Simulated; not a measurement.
Start from Ti2InB2 (space group P-6m2, No. 187; a = 3.056 Å, c = 7.829 Å; a layered boride that has been synthesised). Axes: x lies along a and z along c of the hexagonal cell.

The change: biaxial strain +1.63 %, plane normal [001], relaxed out of plane (Cartesian); in-plane vectors clamped, the third vector and the atoms free.

Levels (PAW): PBEsol (420 eV, no spin-orbit coupling); r2SCAN (500 eV, without spin-orbit coupling).

The geometry is relaxed with PBEsol.

- PBEsol pressure = -4.1 GPa

What does r2SCAN give at this geometry for the pressure?

The pressure goes up by 2.9 GPa (-4.1 GPa → -1.2 GPa).

Single points use the geometry relaxed with PBEsol. Their cutoffs differ, which shifts pressures a little. Whether these cells are dynamically stable was not tested. All final runs are without spin polarisation. An odd electron count without spin: Ti2InB2.
